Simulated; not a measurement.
Data:

Host crystal: monolayer 1H MoS2, with a band gap (PBE, scalar-relativistic without spin-orbit coupling).

End structure of CO on monolayer 1H MoS2, one in a 3x3 cell, started at the site 'over Mo at depth 1.6 Å':

```
CELL_PARAMETERS angstrom
      9.55396     0.00000     0.00000
     -4.77698     8.27397     0.00000
      0.00000     0.00000    22.50000
ATOMIC_POSITIONS crystal
  Mo 0.11105 0.22212 0.50018
  Mo 0.11094 0.55552 0.50003
  Mo 0.11102 0.88890 0.50005
  Mo 0.44426 0.22214 0.50006
  Mo 0.44444 0.55556 0.50000
  Mo 0.44433 0.88882 0.50006
  Mo 0.77763 0.22222 0.50006
  Mo 0.77766 0.55548 0.50005
  Mo 0.77761 0.88871 0.50004
  S  0.22218 0.11093 0.56935
  S  0.22239 0.44475 0.56915
  S  0.22207 0.77774 0.56929
  S  0.55538 0.11106 0.56929
  S  0.55544 0.44439 0.56928
  S  0.55543 0.77766 0.56926
  S  0.88853 0.11083 0.56923
  S  0.88876 0.44445 0.56930
  S  0.88880 0.77770 0.56930
  S  0.22203 0.11110 0.43085
  S  0.22202 0.44423 0.43086
  S  0.22209 0.77777 0.43083
  S  0.55539 0.11106 0.43084
  S  0.55545 0.44432 0.43082
  S  0.55544 0.77774 0.43080
  S  0.88891 0.11111 0.43089
  S  0.88876 0.44439 0.43082
  S  0.88883 0.77772 0.43083
  C  0.08408 0.25838 0.70153
  O  0.02656 0.32451 0.72338
```

Model: 29-atom slab, 2x2x1 mesh, Fermi-Dirac 0.01 eV, dipole correction, 1 atoms held, the rest relaxed; no symmetry held; no spin, no spin-orbit, no U. At the end no host atom lies within bonding distance. In D3-corrected PBE it is, or lies within 0.03 eV of, the lowest of the starts that converged.

A negative adsorption energy means that the adsorbate is more stable on the surface than in its reference.

**Question.** Predict the change of the step from the bottom to the top vacuum level, against the clean slab from PBE with D3(BJ) dispersion.

**Answer.** -0.026 eV

**Question.** Give the adsorption energy against CO(g) at the level PBE with D3(BJ) dispersion.

**Answer.** -0.14 eV
